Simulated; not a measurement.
## L1₀ (CuAu-type) FePd: properties by level of theory

```tsv
level (code)	lattice parameter a (Å)	c axis length (Å)	formation enthalpy (eV/atom)	magnetic moment (μB)
LDA	[?]	3.672	[?]	2.80
PBE	[?]	[?]	-0.056	3.00
B3LYP (VWN-RPA form)	2.782	3.796	-0.290	[?]
HSE06	2.751	[?]	-0.357	[?]
r²SCAN0	2.750	3.715	-0.410	3.58
r²SCANh	2.715	[?]	-0.232	[?]
```

The magnetic moment is that of the Fe site, not the total of the cell.

Task: Complete the blanks.

Result: 
- LDA, lattice parameter a (Å): 2.635
- LDA, formation enthalpy (eV/atom): 0.010
- PBE, lattice parameter a (Å): 2.711
- PBE, c axis length (Å): 3.771
- B3LYP (VWN-RPA form), magnetic moment (μB): 3.40
- HSE06, c axis length (Å): 3.739
- HSE06, magnetic moment (μB): 3.49
- r²SCANh, c axis length (Å): 3.734
- r²SCANh, magnetic moment (μB): 3.41

The program's density-functional and Hartree–Fock values are scalar-relativistic unless marked +SOC, with PAW data made under PBE.

Spin-polarised runs: LDA (parallel moments), PBE (parallel moments), B3LYP (VWN-RPA form) (parallel moments), HSE06 (parallel moments), r²SCAN0 (parallel moments), r²SCANh (parallel moments).
